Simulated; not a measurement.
**L1₂ (Cu3Au-type) Pt3Co: cohesive energy by level of theory**

No measured value is used here.

```tsv
level (code)	value (eV/atom)	cell (Å³/atom)
LDA	7.04	13.73
PBE	5.47	14.66
PBE0	4.84	14.62
```

Free atoms are spin-polarised, in the lowest state found; at levels without +SOC their spin–orbit coupling is left out. Spin-polarised runs: LDA (parallel moments), PBE (parallel moments), PBE0 (parallel moments). Density-functional levels without +SOC have no spin–orbit coupling, which shifts binding energies of heavy elements. PBE, PBE0: the free atom's electronic state is in doubt. Each level is taken at its own relaxed cell. Cutoffs and k meshes differ between the levels. The program's density-functional and Hartree–Fock values are scalar-relativistic unless marked +SOC, with PAW data made under PBE.

The program is a quantum-chemistry and plane-wave code.
